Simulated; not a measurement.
Model: cubic HfO2(111), 2x2 cell, 3 O-Hf-O trilayers, lowest trilayer fixed; cell 7.2 x 7.2 Å at 60°; two cation sites carry OH and two anion sites H; about 9 Å thick over the host's atoms, 12 atoms held. Calculation: PBE-D3(BJ) (plane waves to 420 eV, PAW). Sampling: 2x2x1 k points. The slab states were run without spin polarisation. No spin-orbit coupling. Results hold for this slab, coverage and mesh. No zero-point or entropy terms are included. Each state was relaxed from one prepared geometry.

End state of this step: H2O attacks the fragment of SiH4 (twice exchanged) and H2 forms. Atoms near the product:

```csv
atom,x (Å),y (Å),z (Å)
O(0),1.792,1.045,8.349
O(1),-0.324,0.555,9.986
Hf(5),3.420,-0.081,7.718
O(36),4.258,0.041,9.498
H(37),5.109,0.191,9.953
O(38),1.866,-3.398,9.740
H(41),-0.080,-2.455,9.736
Si(a0),3.092,-4.127,10.526
H(a2),2.183,-0.908,11.823
H(a4),2.918,-4.084,11.995
O(c0),4.517,-3.245,10.152
H(c1),2.620,-0.516,11.349
H(c2),4.335,-2.286,10.263
```

Task: What energy does it take to move H2 into the gas, one a cell, with the surface relaxed behind it, and what are its closest contacts before it leaves?

Result: 0.11 eV. Its closest contacts to the rest of the cell: H(c1)...O(36) 2.53 Å, H(c1)...H(c2) 2.69 Å, H(c1)...H(37) 2.94 Å.

The cubic phase is not the stable one at low temperature (that is monoclinic); the slab is cut from it, its cell and bottom layer are held, and the free layers may rumple.
